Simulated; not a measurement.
(SiC)5/(GaN)3 wurtzite (10-10) superlattice on GaN (SiC held in this type, which need not be the stable form), space group Pmn2_1.

```yaml
crystal:
  lattice:
    - [3.21813, 0.00000, 0.00000]
    - [0.00000, 5.24372, 0.00000]
    - [0.00000, 0.00000, 21.56883]
  atoms:
    - { symbol: Si, position: [0.00000, 0.99709, 0.99812] }
    - { symbol: C, position: [0.00000, 0.36233, 0.00171] }
    - { symbol: Si, position: [0.50000, 0.48897, 0.03950] }
    - { symbol: C, position: [0.50000, 0.86433, 0.03630] }
    - { symbol: Si, position: [0.50000, 0.99102, 0.12012] }
    - { symbol: C, position: [0.50000, 0.36545, 0.12250] }
    - { symbol: Si, position: [0.00000, 0.49005, 0.16200] }
    - { symbol: C, position: [0.00000, 0.86511, 0.15996] }
    - { symbol: Si, position: [0.00000, 0.99067, 0.24304] }
    - { symbol: C, position: [0.00000, 0.36537, 0.24491] }
    - { symbol: Si, position: [0.50000, 0.49067, 0.28469] }
    - { symbol: C, position: [0.50000, 0.86537, 0.28282] }
    - { symbol: Si, position: [0.50000, 0.99005, 0.36574] }
    - { symbol: C, position: [0.50000, 0.36511, 0.36778] }
    - { symbol: Si, position: [0.00000, 0.49102, 0.40762] }
    - { symbol: C, position: [0.00000, 0.86545, 0.40524] }
    - { symbol: Si, position: [0.00000, 0.98897, 0.48824] }
    - { symbol: C, position: [0.00000, 0.36433, 0.49144] }
    - { symbol: Si, position: [0.50000, 0.49709, 0.52962] }
    - { symbol: C, position: [0.50000, 0.86233, 0.52602] }
    - { symbol: Ga, position: [0.50000, 0.00667, 0.61233] }
    - { symbol: N, position: [0.50000, 0.39434, 0.60981] }
    - { symbol: Ga, position: [0.00000, 0.51869, 0.65496] }
    - { symbol: N, position: [0.00000, 0.89477, 0.65823] }
    - { symbol: Ga, position: [0.00000, 0.01820, 0.74337] }
    - { symbol: N, position: [0.00000, 0.39493, 0.74058] }
    - { symbol: Ga, position: [0.50000, 0.51820, 0.78437] }
    - { symbol: N, position: [0.50000, 0.89493, 0.78716] }
    - { symbol: Ga, position: [0.50000, 0.01869, 0.87278] }
    - { symbol: N, position: [0.50000, 0.39477, 0.86950] }
    - { symbol: Ga, position: [0.00000, 0.50667, 0.91541] }
    - { symbol: N, position: [0.00000, 0.89434, 0.91793] }
```

All values below come from PBE (plane waves to 420 eV, PAW). No spin–orbit coupling; PBE gaps are too small against experiment. Its k-point mesh 7×5×1, Fermi–Dirac width 0.01 eV.

Task: List the levels next to the gap at Γ of this cell's own (folded) zone, from the top of the valence band (the table ends after a fixed count of bands, which can cut a degenerate set).

Result: 
| band | E − E_v (eV) |
|---|---|
| v4 | -0.284 |
| v3 | -0.125 |
| v2 | -0.061 |
| v1 | 0.000 |
| c1 | 2.074 |
| c2 | 2.451 |
| c3 | 2.867 |
| c4 | 3.441 |
